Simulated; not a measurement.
Start from TiO$_{2}$ in the rutile structure (space group P4_2/mnm, No. 136; a = 4.6434 Å, c = 2.9638 Å). Axes: x, y, z lie along a, b, c of the conventional cell.

Computed with plane-wave PAW DFT at the PBE level (unnamed code 420 eV), without spin-orbit coupling.

Before the change:

- Valence-band top at Γ: 0.00, -0.43, -0.43 eV
- Pressure: 0.00 GPa
- Electron mass: 0.58 mₑ along c, 1.16 mₑ across (at Γ)
- Shortest interatomic distance: 195.8 pm

Perturbation: tensor shear ε_xz = +1.67 % (engineering shear γ = 0.0334), atoms relaxed at fixed cell.

Q: Predict the new valence-band top at Γ.

A: The valence-band top at Γ (three highest levels, from the VBM) changes from 0.00, -0.43, -0.43 eV to 0.00, -0.40, -0.43 eV.

Q: What does the calculation give for the pressure after the change?

A: The pressure (mean of the normal stresses, compression positive) goes from zero to 0.09 GPa.

Q: What happens to the electron mass?

A: The electron mass barely changes: from 0.58 mₑ along c, 1.16 mₑ across (at Γ) to 0.57 mₑ along z, 1.15 mₑ across (at Γ).

Q: How does this affect the largest internal atomic displacement?

A: The largest internal atomic displacement amounts to 0.014 Å.

Q: What happens to the shortest interatomic distance?

A: The shortest interatomic distance shrinks by 1.2 pm to 194.6 pm.

The levels and masses belong to the bands next to the band gap. The cells carry an imposed strain or load. Effective masses come from finite differences of ±0.01 Å⁻¹. Whether these cells are dynamically stable was not tested. The final runs are not spin-polarised.
